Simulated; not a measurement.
## CaS: response to strain

Start from CaS in the rock salt structure (space group Fm-3m, No. 225; a = 5.7120 Å).

Strains are applied to the cell and any free atomic positions relax.

All numbers come from PBE (PAW; 420 eV plane waves; no SOC).

```json
[
 {"isotropic strain (%)": "-3", "pressure (GPa)": "6.3"},
 {"isotropic strain (%)": "-2.5", "pressure (GPa)": "5.0"},
 {"isotropic strain (%)": "-2", "pressure (GPa)": "?"},
 {"isotropic strain (%)": "-1.5", "pressure (GPa)": "2.8"},
 {"isotropic strain (%)": "-1", "pressure (GPa)": "1.8"},
 {"isotropic strain (%)": "0", "pressure (GPa)": "0.0"},
 {"isotropic strain (%)": "0.5", "pressure (GPa)": "-0.8"},
 {"isotropic strain (%)": "1.5", "pressure (GPa)": "-2.3"},
 {"isotropic strain (%)": "3", "pressure (GPa)": "-4.2"}
]
```

Q: Fit P = P₀ − Bδ + Cδ² with δ = (1 + ε)³ − 1 to the rows shown and predict the withheld row.

A: Least squares on the printed values gives P₀ = 0.0 GPa, B = 58.4 GPa, C = 147 GPa (largest residual 0.1 GPa); this predicts 3.9 GPa, and the run gives 3.9 GPa, in agreement.

No phonon test of stability was made.
